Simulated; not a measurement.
Reference: GaP (F-43m), PBE with spin-orbit coupling, rigid bands (plane waves, PAW); axes and stresses refer to this cell.

```yaml
crystal:
  lattice:
    - [0.00000, 2.71923, 2.71923]
    - [2.71923, 0.00000, 2.71923]
    - [2.71923, 2.71923, 0.00000]
  atoms:
    - { symbol: Ga, position: [0.00000, 0.00000, 0.00000] }
    - { symbol: P, position: [0.25000, 0.25000, 0.25000] }
```

The band gap is 1.55 eV and the hole conductivity mass is 0.49 mₑ. The Seebeck coefficient, p-type 1e19 cm⁻³ is 320 μV/K.

Task: Change: hydrostatic pressure of -2.8 GPa (compression positive). What happens to band gap, hole conductivity mass, Seebeck coefficient, p-type 1e19 cm⁻³?

Result: band gap moves little, to 1.56 eV; hole conductivity mass increases to 0.51 mₑ; Seebeck coefficient, p-type 1e19 cm⁻³ moves little, to 324 μV/K.

Masses are for dilute carriers at 300 K, harmonic means over directions unless an axis is named. Seebeck coefficients are for the stated density at 300 K, with one relaxation time for all states and whether or not that doping can be reached. Cells and atoms are relaxed with PBEsol, and stresses and pressures are the targets of that relaxation; PBE itself puts the reference cell under about 3.1 GPa. The structure type is held under load, also where the real crystal would transform.
